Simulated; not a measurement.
Consider YOF (space group R-3m, No. 166).

```
CELL_PARAMETERS angstrom
      1.88710     1.08951     6.27280
     -1.88710     1.08951     6.27280
      0.00000    -2.17903     6.27280
ATOMIC_POSITIONS crystal
  Y  0.74126 0.74126 0.74126
  Y  0.25874 0.25874 0.25874
  O  0.62153 0.62153 0.62153
  O  0.37847 0.37847 0.37847
  F  0.13015 0.13015 0.13015
  F  0.86985 0.86985 0.86985
```

Cartesian axes are those of the cell as printed.

Calculations: PBEsol, without spin-orbit coupling.

The change: the cell is compressed by 1.29 % along z with no lateral relaxation, atoms relaxed at fixed cell.

Q: What happens to the stress?

A: The stress (xx, yy, zz, yz, xz, xy; compression positive) comes out as (1.36, 1.36, 2.83, 0.00, 0.00, 0.00) GPa.

The cells carry an imposed strain or load. Whether these cells are dynamically stable was not tested.
